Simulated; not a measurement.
Consider the following.

```
PbSe
1.0
    4.48809     0.00000     0.00000
    2.24404     3.88680     0.00000
    2.24404    -1.29560     3.51385
Pb Se
1 1
Direct
  0.00000   0.00000   0.00000
  0.00000   0.50000   0.50000
```

No spin polarisation.

Method: PBE, PAW, 420 eV (without spin-orbit coupling). k-mesh 9×9×9 (Γ-centred); smearing 0.05 eV (Fermi–Dirac).

Predict the gap character and band gap.


- Gap character: indirect, L → T
- Band gap: 0.26 eV

With Pb present, leaving out spin-orbit coupling can change the band edges. The cells carry an imposed strain or load. Whether these cells are dynamically stable was not tested. The cell was made from PbSe in the rock salt structure (space group Fm-3m, No. 225) by this change: biaxial strain +2.08 %, plane normal [111], relaxed out of plane. A zero or small gap of PbSe under biaxial strain +2.08 %, plane normal [111], relaxed out of plane can be the functional's error rather than a property of the material.
